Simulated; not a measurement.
Brucite Ca(OH)2 (model structure), treated with PBEsol (PAW).

Rigid layers of the crystal as relaxed at this level are moved apart or together:

```csv
run,k mesh,layer repeat (Å),energy against free layers (meV/Å²),gap on the mesh (eV)
1,12×12×8,4.61,-16.34,4.312
2,12×12×8,4.76,-17.37,4.199
3,12×12×8,4.91,-16.74,4.081
4,12×12×8,5.11,-14.54,3.927
5,12×12×6,5.41,-10.38,3.717
6,12×12×6,5.91,-4.82,3.464
7,12×12×6,6.91,-0.58,3.283
8,12×12×4,8.91,0.30,3.343
```

The lowest energy of these points lies at a layer repeat of 4.76 Å.

A model structure was made by putting elements into a prototype or built by hand; it is no filed structure, need not be a known phase, and can be a saddle point held by its symmetry.
